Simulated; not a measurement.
Consider Mo in the bcc (W type) structure (space group Im-3m, No. 229; a = 3.151 Å).

The other end (x = 1) is Cr in the bcc (W type) structure (space group Im-3m, No. 229; non-magnetic): 11.32 Å³/atom, gap zero.

The values are results of r2SCAN/PAW, no spin-orbit coupling, not measurements.

For the base:

The band gap is zero.

Now apply this change: Cr replaces 66.7 % of the Mo, ordered in a cell of 3 atoms (starting symmetry P-3m1) and fully relaxed.

Starting cell:

```yaml
crystal:
  lattice:
    - [-1.47215, 1.47215, 1.47215]
    - [-2.94431, -2.94431, 0.00000]
    - [2.94431, 0.00000, 2.94431]
  atoms:
    - { symbol: Cr, position: [0.00000, 0.00000, 0.00000] }
    - { symbol: Cr, position: [0.66667, 0.33333, 0.66667] }
    - { symbol: Mo, position: [0.33333, 0.66667, 0.33333] }
```

Problem. What does the calculation give for the mixing energy, deviation of the volume from the linear and band gap after the change?

Solution. The mixing energy amounts to +0.10 eV/atom (to 0.01 eV only: unlike meshes or grids); the deviation of the volume from the linear (Vegard-type) interpolation comes out as +0.9 %; the band gap remains zero.

Each cell is one ordered arrangement of few atoms, which overstates ordering effects compared with a random alloy. No phonon test of stability was made. Parallel starting moments on Cr were not kept, either in the alloy or in pure Cr. The alloy's two Cr sites could also hold antiparallel moments, a start that is not covered here, so its non-magnetic state may not be the lowest. The final runs are not spin-polarised. Real Cr is antiferromagnetic at low temperature and ambient pressure, an order that the one-atom Cr cell can't hold. The mixing energy is therefore taken against non-magnetic Cr, and would differ against antiferromagnetic Cr.
